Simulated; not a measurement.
Symmetric slabs, relaxed from ideal cuts in 1x1 cells, of metallic nitrides and borides: work function (eV) by functional, in the program (plane waves, PAW). All structures are PBE's; the other columns are single points with references at the same level. No spin-orbit coupling, Hubbard U or dispersion. The rows are a random draw from the class, without slabs that broke up, higher cuts of a face and adsorbates that left their site.

```tsv
system	PBE (eV)	r2SCAN (eV)
beta Mo2N (001) (cut with 2 Mo + N on top), ideal cut with outer spacing 0.09 Å	3.78	3.67
beta Mo2N (111) (cut with 2 Mo + N on top), ideal cut with outer spacing 0.06 Å	4.43	?
MgB2 (10-11) (cut with B on top), ideal cut with outer spacing 0.35 Å	3.60	3.56
beta Mo2N (100) (cut with 4 Mo + 2 N on top), ideal cut with outer spacing 2.13 Å	4.00	3.97
TiB2 (11-20) (cut with 2 B + Ti on top), ideal cut with outer spacing 1.52 Å	4.67	4.76
```

Problem. Fit a straight line y = a·x + b by least squares to the 4 complete rows (x: PBE (eV); y: r2SCAN (eV)).

Solution. the means are x̄ = 4.0125 and ȳ = 3.9900; Σ(x − x̄)² = 0.65667 and Σ(x − x̄)(y − ȳ) = 0.75830, so a = 1.155 and b = ȳ − a·x̄ = -0.643. The largest residual is 0.052.

Problem. What does the line predict for the withheld row, beta Mo2N (111) (cut with 2 Mo + N on top), ideal cut with outer spacing 0.06 Å, and what did the calculation give?

Solution. the line gives 4.47; the calculation gave 4.44, a miss of -0.03, of the size of the fitted rows' scatter and rounding.

The program is a quantum-chemistry and plane-wave code.
